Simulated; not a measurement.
Take Mg3SnO in the anti-perovskite structure (space group Pm-3m, No. 221; a = 4.347 Å; a hypothetical phase, not in the database extracts checked) as the base.

Structures relaxed with plane-wave PAW DFT at the PBEsol level (unnamed code 420 eV), without spin-orbit coupling.

Base:

Simulated powder pattern, Co Kα, λ = 1.79026 Å (kinematic, ideal powder, no thermal factors, no anomalous dispersion; the 10 strongest lines at most, above 2 %, up to 2θ = 90°):

```tsv
2θ (°)	I/Imax (%)	hkl
23.77	54	(100)
33.86	100	(110)
41.79	100	(111)
48.64	67	(200)
54.83	26	(210)
60.58	36	(211)
71.24	42	(220)
76.31	13	(221)
81.26	16	(310)
86.15	40	(311)
```

One thing is altered: an isotropic linear strain of +0.71 %, atoms relaxed at fixed cell.

How do the reflections move or split?


Simulated powder pattern, Co Kα, λ = 1.79026 Å (kinematic, ideal powder, no thermal factors, no anomalous dispersion; the 10 strongest lines at most, above 2 %, up to 2θ = 90°):

| 2θ (°) | I/Imax (%) | hkl |
|---|---|---|
| 23.60 | 54 | (100) |
| 33.62 | 100 | (110) |
| 41.48 | 100 | (111) |
| 48.28 | 68 | (200) |
| 54.41 | 26 | (210) |
| 60.11 | 37 | (211) |
| 70.67 | 43 | (220) |
| 75.67 | 13 | (221) |
| 80.57 | 16 | (310) |
| 85.40 | 40 | (311) |

The indices refer to the base's conventional cell; one index is shown for lines that coincide.

Stability against distortions was not tested. All final runs are without spin polarisation.
